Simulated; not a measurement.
Unnamed-code run on CdPt (P4mm, 2 atoms in the cell): self-consistent single point.

Level of theory: PBEsol, default PAW files made with PBE (plane waves; the unnamed code).

```
CdPt
1.0
    2.97650     0.00000     0.00000
    0.00000     2.97650     0.00000
    0.00000     0.00000     3.83451
Cd Pt
1 1
Direct
  0.00000   0.00000   0.01304
  0.50000   0.50000   0.50000
```

Reference input (self-consistent single point, DFT, PBEsol, plane waves, default PAW files made with PBE): basis.ecutwfc = 420 eV; kpoints.mp_grid.grid = 11 11 9; hamiltonian.xc = pbesol; hamiltonian.pseudopotentials = {kind: paw} (the program's default PAW files); scf.occupations.method = fermi_dirac; scf.occupations.width = 0.1 eV. This run's input differs from it in these lines:

Unnamed-code input:
```diff
@@ -12,3 +12,3 @@
 kpoints:
-  mp_grid: { grid: [11, 11, 9] }
+  mp_grid: { grid: [18, 18, 15] }
 hamiltonian:
@@ -17,3 +17,3 @@
 scf:
-  occupations: { method: fermi_dirac, width: 0.1 eV }
+  occupations: { method: fermi_dirac, width: 1.0 eV }
 output:
```

Output (repeated stretches shortened):

```
SCF iter   1: F=—  HF=-20570.062650 eV  |F-HF|=—  |Δ(HF+E_count)|=         —  Δρ=2.24e-2  dr2=2.93e-1  ethr=1.77e-3  ⟨swp⟩=5.3  Hψ=52008  notcnv=0
all-band conjugate gradients solve this SCF's bands
preconditioner: auto → Kerker (q_TF=auto, 2.780 Å⁻¹)
SCF iter   2: F=—  HF=-20570.003040 eV  |F-HF|=—  |Δ(HF+E_count)|=   5.96e-2  Δρ=8.44e-3  dr2=4.18e-2  ethr=7.71e-4  ⟨swp⟩=1.0  Hψ=16720  notcnv=0
   [... lines left out ...]
SCF iter   5: F=—  HF=-20569.992256 eV  |F-HF|=—  |Δ(HF+E_count)|=   8.56e-5  Δρ=3.32e-4  dr2=5.10e-5  ethr=8.87e-7  ⟨swp⟩=2.5  Hψ=20142  notcnv=0
SCF iter   6: F=—  HF=-20569.992225 eV  |F-HF|=—  |Δ(HF+E_count)|=   3.09e-5  Δρ=7.83e-5  dr2=2.93e-6  ethr=1.34e-7  ⟨swp⟩=2.6  Hψ=19619  notcnv=0
SCF iter   7: F=—  HF=-20569.992224 eV  |F-HF|=—  |Δ(HF+E_count)|=   5.66e-7  Δρ=2.17e-5  dr2=1.97e-7  ethr=7.71e-9  ⟨swp⟩=1.8  Hψ=17481  notcnv=0
SCF iter   8: F=-20569.992224 eV  HF=-20569.992224 eV  |F-HF|=4.44e-9  |Δ(HF+E_count)|=   3.93e-8  Δρ=4.91e-6  dr2=8.67e-9  ethr=2.63e-10  ⟨swp⟩=5.0  Hψ=46710  notcnv=0
SCF 1 converged in 8 iterations: F = -20569.992224 eV  dr2 = 8.67e-9
Free energy (F): -20569.992224 eV
Internal energy: -20566.701350 eV  (E = F + TS)
E sigma→0 (E₀):  -20568.346787 eV
Entropy (-TS):   -3.290874 eV (-1645.437 meV/atom)
Fermi energy:    19.752016 eV
--- Forces (eV/Å), atoms counted from 1 ---
  atom   1  Cd    -0.00000000     0.00000000    -0.38319731
  atom   2  Pt     0.00000000     0.00000000     0.38319689
--- Stress (GPa, compression-positive) ---
        5.278464       0.000000       0.000000
        0.000000       5.278464       0.000000
        0.000000       0.000000       7.876535
  P = ⅓ Tr σ = 6.1445 GPa (61.445 kbar)
  The stress holds the Pulay correction. Without it, at fixed plane waves, as pw.x and ABINIT print it: P = 6.0876 GPa
```

The run converged in 8 iterations. Against the reference run the free energy falls by 728 meV/atom, the pressure goes from -3.10 to 6.14 GPa and the largest force goes from 0.365 to 0.383 eV/Å.

The starting cell comes from a database of computed structures (which also holds hypothetical and non-ambient phases and stackings), without a prior relaxation at this level. Its lattice was rescaled by up to half a per cent. One atom was moved a little off its site on purpose. Spin polarisation is off. The pressure of about 6 GPa is no measure of how far the cell is from its equilibrium volume: it comes largely from the 1.0 eV Fermi–Dirac width, which stands for very hot electrons. At 0.1 eV the same cell has -3.10 GPa. The fall in free energy likewise comes from the electrons' entropy term, not from a more stable structure. The unnamed code's pressure includes its estimate of the finite-basis (Pulay) stress.
